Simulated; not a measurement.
Starting structure for a constructed model of the (111) surface of silicon, 2x2 Si adatom at H3 (bottom of the slab: 4 H on 4 bottom sites).

```xyz
37
Lattice="7.7357 0.0000 0.0000 -3.8679 6.6994 0.0000 0.0000 0.0000 29.0000" Properties=species:S:1:pos:R:3 pbc="T T T"
Si     0.0000     0.0000     9.6609
Si     3.8679     0.0000     9.6609
Si    -1.9339     3.3497     9.6609
Si     1.9339     3.3497     9.6609
Si     0.0000     2.2331    10.4504
Si     3.8679     2.2331    10.4504
Si    -1.9339     5.5828    10.4504
Si     1.9339     5.5828    10.4504
Si     0.0000     2.2331    12.8190
Si     3.8679     2.2331    12.8190
Si    -1.9339     5.5828    12.8190
Si     1.9339     5.5828    12.8190
Si     1.9339     1.1166    13.6085
Si     5.8018     1.1166    13.6085
Si     0.0000     4.4662    13.6085
Si     3.8679     4.4662    13.6085
Si     1.9339     1.1166    15.9771
Si     5.8018     1.1166    15.9771
Si     0.0000     4.4662    15.9771
Si     3.8679     4.4662    15.9771
Si     0.0000     0.0000    16.7666
Si     3.8679     0.0000    16.7666
Si    -1.9339     3.3497    16.7666
Si     1.9339     3.3497    16.7666
Si     0.0000     0.0000    19.1352
Si     3.8679     0.0000    19.1352
Si    -1.9339     3.3497    19.1352
Si     1.9339     3.3497    19.1352
Si     0.0000     2.2331    19.9247
Si     3.8679     2.2331    19.9247
Si    -1.9339     5.5828    19.9247
Si     1.9339     5.5828    19.9247
H      0.0000     0.0000     8.1809
H      3.8679     0.0000     8.1809
H     -1.9339     3.3497     8.1809
H      1.9339     3.3497     8.1809
Si     1.9339     1.1166    20.8191
```

Calculation: PBE (plane waves to 420 eV, PAW).

Slab: 37 atoms, 12.6 Å thick at the start with caps and adatoms (thin: gaps and levels are the slab's own); k 4x4x1, smearing 0.025 eV, dipole-corrected; 8 atoms held, the rest relaxed; symmetry of the start imposed; no spin (no spin-polarised run to compare, though such a face may carry moments), no spin-orbit, no U. Held atoms (counted from 1): 1, 2, 3, 4, 5, 6, 7, 8.

Task: Which atoms move most when this structure relaxes, how far, and what energy is gained?

Result: the energy falls by 0.65 eV. In PBE it lies 0.10 eV a 1x1 cell over the lowest computed structure of the same composition (2x2 Si adatom at T4). Moves over a fifth of the largest (Å, atoms counted from 1):

| atom | Δx | Δy | Δz |
|---|---|---|---|
| Si27 | 0.00 | 0.00 | 0.33 |
| Si37 | 0.00 | 0.00 | 0.28 |
| Si32 | 0.00 | 0.00 | 0.23 |
| Si23 | 0.00 | 0.00 | 0.18 |
| Si25 | -0.11 | -0.06 | -0.11 |
| Si26 | 0.11 | -0.06 | -0.11 |
| Si28 | 0.00 | 0.13 | -0.11 |
| Si29 | 0.13 | -0.07 | -0.09 |
| Si30 | -0.13 | -0.07 | -0.09 |
| Si31 | 0.00 | 0.15 | -0.09 |
| Si21 | 0.00 | 0.00 | -0.08 |
| Si22 | 0.00 | 0.00 | -0.08 |
| Si24 | 0.00 | 0.00 | -0.08 |

Path of the relaxation:

```tsv
step	E − E_final (eV)	largest force component (eV/Å)
1	0.655	0.716
2	0.318	0.623
3	0.089	0.323
4	0.044	0.205
7	0.007	0.183
8	0.000	0.025
9	0.000	0.026
10	0.000	0.008
```
